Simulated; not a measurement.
# Effect of Sb → N on InSb

Start from InSb in the zinc blende structure (space group F-43m, No. 216; a = 6.556 Å).

Perturbation: N takes the place of Sb on all its sites; the structure is relaxed again.

Computed with plane-wave PAW DFT at the r2SCAN level (unnamed code 500 eV), spin-orbit coupling left out. k-mesh 11×11×11 (Γ-centred); smearing 0.05 eV (Fermi–Dirac), for the changed cell.

```json
[
 {"quantity": "volume per atom", "base": "35.22 Å³", "changed": "15.62 Å³", "shift": "-19.605 Å³"},
 {"quantity": "density", "base": "5.58 g/cm³", "changed": "6.85 g/cm³", "shift": "+1.27 g/cm³"},
 {"quantity": "space group", "base": "F-43m (No. 216)", "changed": "F-43m (No. 216)", "shift": "–"},
 {"quantity": "shortest interatomic distance", "base": "5.365 bohr", "changed": "4.091 bohr", "shift": "-1.274 bohr"},
 {"quantity": "band gap", "base": "zero", "changed": "zero", "shift": "–"}
]
```

Final structure:

```
InN
1.0
    0.00000     2.49954     2.49954
    2.49954     0.00000     2.49954
    2.49954     2.49954     0.00000
N In
1 1
Direct
  0.75000   0.75000   0.75000
  0.00000   0.00000   0.00000
```

Spin-orbit coupling, missing from the scalar runs, can matter with Sb. Stability against distortions was not tested. The final runs are not spin-polarised. Gaps under 0.05 eV, about the width of the smearing, are given as zero. This is not the structure that InN has at room temperature and ambient pressure. The zero or small gap of InN and InSb can change with the level of theory.
